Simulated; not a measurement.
Start from Cd in the hcp (Mg type) structure (space group P6_3/mmc, No. 194; a = 3.0161 Å, c = 5.8191 Å).

The other end (x = 1) is Be in the hcp (Mg type) structure (space group P6_3/mmc, No. 194): 7.91 Å³/atom, gap zero.

Calculations: plane-wave PAW DFT at the PBE level (unnamed code 420 eV), no spin-orbit coupling.

Be replaces a fraction x of Cd; each row is one arrangement (x, atoms in the cell, starting space group or random), fully relaxed.

One change was made to it. Results:

The volume per atom decreases by 5.40 Å³, from 22.92 Å³ to 17.52 Å³; the mixing energy is +0.34 eV/atom (to 0.01 eV only: unlike meshes or grids).

### Question
Name the change that was made.
(A) x(Be) = 0.75, 8 atoms, Pmmn
(B) x(Be) = 0.375, 8 atoms, P3m1
(C) x(Be) = 0.75, 4 atoms, Pmm2
(D) x(Be) = 0.5, 8 atoms, Pmm2

### Answer
B, x(Be) = 0.375, 8 atoms, P3m1. For comparison, the volume per atom in the other runs: x(Be) = 0.5, 8 atoms, Pmm2 gives 16.09 Å³; x(Be) = 0.75, 4 atoms, Pmm2 gives 11.89 Å³; x(Be) = 0.75, 8 atoms, Pmmn gives 11.81 Å³.

These are small ordered cells, not random alloys; other orderings at the same x differ. Whether these cells are dynamically stable was not tested. Pure Be stayed hcp on relaxing. Under x(Be) = 0.375, 8 atoms, P3m1, x(Be) = 0.5, 8 atoms, Pmm2 and x(Be) = 0.75, 4 atoms, Pmm2 and more the cell changed shape so far that it is another structure.
